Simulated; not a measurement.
Consider CrCuO$_{2}$ (space group R-3m, No. 166; a = 3.013 Å, c = 17.112 Å (hexagonal axes); ferromagnetic). Axes: x lies along a and z along c of the hexagonal cell.

The values are results of an electronic-structure code, PBE, PAW, cutoff 420 eV, scalar-relativistic without spin-orbit coupling, not measurements.

Base values:

Band gap: 1.08 eV
Shortest interatomic distance: 1.856 Å

Modification: strain tensor (xx, yy, zz, yz, xz, xy) = (−2.03, −2.56, +0.11, −2.16, −0.24, −1.25) %, atoms relaxed at fixed cell.

Question: How does this affect the band gap?

Answer: The band gap decreases by 0.142 eV, from 1.08 eV to 0.93 eV.

Question: How does this affect the energy relative to the base?

Answer: The energy grows by 15 meV/atom.

Question: What happens to the stress?

Answer: The stress (xx, yy, zz, yz, xz, xy; compression positive) amounts to (7.0, 8.2, 5.5, 1.2, 0.0, 2.1) GPa.

Question: Estimate the effect on the shortest interatomic distance.

Answer: The shortest interatomic distance falls by 0.0114 Å, from 1.856 Å to 1.844 Å.

Stability against distortions was not tested. No Hubbard U is applied and the magnetic state is the run's own (CrCuO2 ferromagnetic); other magnetic orders, which need larger cells, were not tried and can change the gap. Where the two band edges lie in opposite spin channels, the gap is a spin-flip gap.
